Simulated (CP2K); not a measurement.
## Short convergence ladders for LaAlO₃ (P4mm, 5 atoms in the cell)

```
CELL_PARAMETERS angstrom
      3.82905     0.00000     0.00000
      0.00000     3.82905     0.00000
      0.00000     0.00000     3.82905
ATOMIC_POSITIONS crystal
  La 0.00000 0.00000 0.01306
  Al 0.50000 0.50000 0.50000
  O  0.50000 0.00000 0.50000
  O  0.00000 0.50000 0.50000
  O  0.50000 0.50000 0.00000
```

Base method: PBE, GPW, DZVP-MOLOPT-SR-GTH basis, GTH-PBE potentials (GTH_POTENTIALS) in CP2K 2026.2.

Base settings: CUTOFF = 500 Ry; REL_CUTOFF = 40 Ry; SMEAR/METHOD = FERMI_DIRAC; ELECTRONIC_TEMPERATURE = 232.09 K; KPOINTS/SCHEME = MONKHORST-PACK 3 3 3; XC_FUNCTIONAL = PBE; La/BASIS_SET = DZVP-MOLOPT-SR-GTH-q11; La/POTENTIAL = GTH-PBE-q11; Al/BASIS_SET = DZVP-MOLOPT-SR-GTH-q3; Al/POTENTIAL = GTH-PBE-q3.

**The k-point mesh**

Moved along: GAMMA_CENTERED.

The second cell is the first with its lattice scaled by 0.98.

Only quantities that move along the ladder and can be compared are tabulated.

| KPOINTS/SCHEME | free energy less the last step's (meV/atom) | energy of the compressed cell less the first (meV/atom) | pressure (GPa) | largest difference of a force vector from the last step's (eV/Å) | gap on the mesh (eV) |
|---|---|---|---|---|---|
| MONKHORST-PACK 2 2 2 | 51.80 | 23.67 | -0.41 | 0.084 | 3.162 |
| MONKHORST-PACK 3 3 3 | 3.14 | 18.92 | -1.43 | 0.006 | 3.458 |
| MONKHORST-PACK 4 4 4 | 0.32 | 18.55 | -1.51 | 0.001 | 3.270 |
| MONKHORST-PACK 5 5 5 | 0.02 | 18.50 | -1.52 | 0.000 | 3.417 |
| MONKHORST-PACK 6 6 6 | 0.01 | 18.50 | -1.52 | 0.000 | 3.271 |
| MONKHORST-PACK 7 7 7 | 0.00 | 18.49 | -1.52 | 0.000 | 3.349 |
| MONKHORST-PACK 8 8 8 | 0.00 | 18.50 | -1.52 | 0.000 | 3.271 |
| MONKHORST-PACK 9 9 9 | 0.00 | 18.49 | -1.52 | 0.000 | 3.319 |

Coarsest KPOINTS/SCHEME that holds the forces within 0.005 eV/Å of the last step, with all finer ones: MONKHORST-PACK 4 4 4; the step before is off by 0.006 eV/Å.

Coarsest KPOINTS/SCHEME that holds the energy of the compressed cell less the first within 0.2 meV/atom of the last step, with all finer ones: MONKHORST-PACK 4 4 4; the step before is off by 0.43 meV/atom.

The energy difference between the two cells stays within 1 meV/atom of the last step's from MONKHORST-PACK 3 3 3 on, the total only from MONKHORST-PACK 4 4 4 on: much of the error is common to both cells and cancels.

The gap on the mesh jumps up and down from mesh to mesh; it is no smooth measure of convergence.

**Shifted k-point meshes**

Shifted meshes do not hold Γ, so a gap read on them misses any band edge there.

Only quantities that move along the ladder and can be compared are tabulated.

| KPOINTS/SCHEME | free energy less the last step's (meV/atom) | pressure (GPa) | largest difference of a force vector from the last step's (eV/Å) | gap on the mesh (eV) |
|---|---|---|---|---|
| MONKHORST-PACK 2 2 2 | 50.40 | -0.26 | 0.053 | 5.730 |
| MACDONALD 3 3 3 0.1666666667 0.1666666667 0.1666666667 | 2.92 | -1.42 | 0.008 | 4.458 |
| MONKHORST-PACK 4 4 4 | 0.18 | -1.51 | 0.001 | 4.278 |
| MACDONALD 5 5 5 0.1 0.1 0.1 | 0.03 | -1.52 | 0.000 | 3.822 |
| MONKHORST-PACK 6 6 6 | 0.00 | -1.52 | 0.000 | 3.780 |
| MACDONALD 7 7 7 0.07142857143 0.07142857143 0.07142857143 | 0.00 | -1.52 | 0.000 | 3.580 |
| MONKHORST-PACK 8 8 8 | 0.00 | -1.52 | 0.000 | 3.574 |
| MACDONALD 9 9 9 0.05555555556 0.05555555556 0.05555555556 | 0.00 | -1.52 | 0.000 | 3.466 |

Coarsest KPOINTS/SCHEME that holds the pressure within 1 GPa of the last step, with all finer ones: MACDONALD 3 3 3 0.1666666667 0.1666666667 0.1666666667; the step before is off by 1.3 GPa.

Coarsest KPOINTS/SCHEME that holds the forces within 0.005 eV/Å of the last step, with all finer ones: MONKHORST-PACK 4 4 4; the step before is off by 0.008 eV/Å.

Coarsest KPOINTS/SCHEME that holds the free energy within 5 meV/atom of the last step, with all finer ones: MACDONALD 3 3 3 0.1666666667 0.1666666667 0.1666666667; the step before is off by 50 meV/atom.

**The width of Fermi-Dirac smearing**

The mesh stays at the base's, so the ladder's end is converged at best in this setting alone.

Only quantities that move along the ladder and can be compared are tabulated; the gap is left out on so coarse a mesh.

```csv
ELECTRONIC_TEMPERATURE,free energy less the last step's (meV/atom),pressure (GPa),largest difference of a force vector from the last step's (eV/Å)
11604.5 K,-113.09,2.30,0.051
5802.26 K,-4.34,-1.26,0.010
2320.9 K,-0.01,-1.43,0.000
1160.45 K,0.00,-1.43,0.000
```

Widest ELECTRONIC_TEMPERATURE that holds the forces within 0.02 eV/Å of the last step, with all finer ones: 5802.26 K; the step before is off by 0.051 eV/Å.

Widest ELECTRONIC_TEMPERATURE that holds the pressure within 1 GPa of the last step, with all finer ones: 5802.26 K; the step before is off by 3.7 GPa.

Widest ELECTRONIC_TEMPERATURE that holds the free energy within 1 meV/atom of the last step, with all finer ones: 2320.9 K; the step before is off by 4.3 meV/atom.

On the base run: the starting cell has typed, rounded lattice constants, without a prior relaxation at this level. Its lattice was rescaled by up to half a per cent. One atom was moved a little off its site on purpose. Values carry the incompleteness of an atom-centred basis. Another mesh or the band path of this cell gives a smaller gap, so this value is not converged in the mesh.
